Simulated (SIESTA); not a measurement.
SIESTA is run on SiC (P6_3mc, 16 atoms in the cell), and the run fails. The aim is a self-consistent single point with DFT, GGA PBE, numerical atomic orbitals DZP, PseudoDojo PBE standard norm-conserving potentials (rewritten from UPF to PSML).

Cell that was meant: a = 3.0289 Å, b = 3.0289 Å, c = 19.8097 Å, α = 90.00°, β = 90.00°, γ = 120.00°.

Part of the input:

```
OccupationFunction           FD
ElectronicTemperature        10 K

MaxSCFIterations             3
SCF.MustConverge             false
SCF.Mixer.Method             Pulay
SCF.Mixer.Weight             0.2
SCF.Mixer.History            6
```

Log, with long lists cut:

```
        iscf     Eharris(eV)        E_KS(eV)     FreeEng(eV)     dDmax    Ef(eV) dHmax(eV)
   scf:    1    -2149.324291    -2219.428791    -2219.428791  1.841591 -5.490276  5.728873
   scf:    2    -2235.969787    -2228.453830    -2228.453830  0.091391 -5.052192  3.112447
   scf:    3    -2233.813669    -2232.211358    -2232.211358  0.112751 -4.547729  0.133518
SCF_NOT_CONV: SCF did not converge  in maximum number of steps.
SCF_NOT_CONV: SCF did not converge  in maximum number of steps.
Geom step, scf iteration, dDmax, dHmax:    0     3      0.112751     0.009813
Geom step, scf iteration, dDmax, dHmax:    0     3      0.112751     0.009813

Using DM_out to compute the final energy and forces

   [... lines left out ...]
siesta: FreeEng =     -2232.211358
siesta: Cell volume =        157.386821 Ang**3
siesta:         182.88076809        182.63091708  kBar
   [... lines left out ...]
  16  3.780   0.498   0.489   0.263   0.271   0.263   0.647   0.640   0.647
              0.013   0.011   0.015   0.011   0.013

mulliken: Qtot =       64.000

Mulliken Atomic Populations:
Atom #   charge [q] valence [e]  Species
     1    -0.176948    4.176948  Si
     2    -0.176948    4.176948  Si
     3    -0.218096    4.218096  Si
     4    -0.218096    4.218096  Si
     5    -0.210880    4.210880  Si
     6    -0.210880    4.210880  Si
     7    -0.224073    4.224073  Si
     8    -0.224073    4.224073  Si
     9     0.193001    3.806999  C
    10     0.193001    3.806999  C
    11     0.196532    3.803468  C
    12     0.196532    3.803468  C
    13     0.220869    3.779131  C
    14     0.220869    3.779131  C
    15     0.219594    3.780406  C
    16     0.219594    3.780406  C
 Total    -0.000000
```

Q: Find the mistake and give the fix.

A: The fault is an iteration limit that is too low, with the stop on failure switched off. The program then goes on with a density that is not self-consistent. To fix it, raise the limit and let the run stop on failure. The run ended unconverged after 3 iterations.

The sound input it was made from differs as follows (other fixes are possible):
```diff
-MaxSCFIterations             3
-SCF.MustConverge             false
+MaxSCFIterations             150
```

With that input, the run converged in 9 iterations: free energy E − TS -2232.2186 eV; top of the valence band (on the code's own zero) -6.05 eV; gap on the k-point mesh 1.73 eV; pressure 17.61 GPa; largest force (vector length) 0.042 eV/Å (DFT, GGA PBE, numerical atomic orbitals DZP, PseudoDojo PBE standard norm-conserving potentials (rewritten from UPF to PSML)).

On the sound input: the starting cell comes from a database of computed structures (which also holds hypothetical and non-ambient phases and stackings), without a prior relaxation at this level. Its lattice was rescaled by a random factor within 2.5 % of one. Values carry the incompleteness of an atom-centred basis. With a pressure of about 18 GPa the cell is away from its equilibrium volume at this level.
